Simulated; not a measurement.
Ta: response to strain

Base system: Ta in the bcc (W type) structure (space group Im-3m, No. 229; a = 3.321 Å; relaxed with 0.1 eV smearing). Axes: x, y, z lie along the cube axes.

Strains are applied to the cell and any free atomic positions relax; under biaxial strain the out-of-plane vector relaxes too; under stress the whole cell relaxes.

Method: plane-wave PAW DFT at the PBE level (unnamed code 420 eV), no spin-orbit coupling, earlier PAW set.

Notes on the quantities. pressure: mean of the normal stresses, compression positive; energy relative to the base: free energy F.

```csv
change,space group,pressure,energy relative to the base,volume per atom
base,Im-3m (No. 229),0.0 GPa,0 meV/atom,18.31 Å³
"biaxial strain −1.20 %, plane normal [001], relaxed out of plane",I4/mmm (No. 139),1.9 GPa,+3.9 meV/atom,18.14 Å³
"biaxial strain −4.13 %, plane normal [110], relaxed out of plane",Fmmm (No. 69),8.8 GPa,+60 meV/atom,17.61 Å³
"biaxial strain +3.89 %, plane normal [110], relaxed out of plane",Fmmm (No. 69),-5.3 GPa,+40 meV/atom,18.90 Å³
isotropic strain +2.91 %,Im-3m (No. 229),-14.2 GPa,+78 meV/atom,19.95 Å³
isotropic strain +3.24 %,Im-3m (No. 229),-15.5 GPa,+96 meV/atom,20.14 Å³
uniaxial strain ε_yy = +4.80 %,I4/mmm (No. 139),-8.2 GPa,+31 meV/atom,19.19 Å³
uniaxial strain ε_zz = −1.28 %,I4/mmm (No. 139),2.6 GPa,+2.5 meV/atom,18.07 Å³
tensor shear ε_yz = −2.94 %,Fmmm (No. 69),___,___,18.29 Å³
"uniaxial stress, 1 GPa tension along z",I4/mmm (No. 139),–,+0.4 meV/atom,18.34 Å³
```

Problem. Complete the table.

Solution. 
- tensor shear ε_yz = −2.94 %, pressure: 0.4 GPa
- tensor shear ε_yz = −2.94 %, energy relative to the base: +14 meV/atom

Beyond what the load breaks, stability against distortions was not tested. The final runs are not spin-polarised.
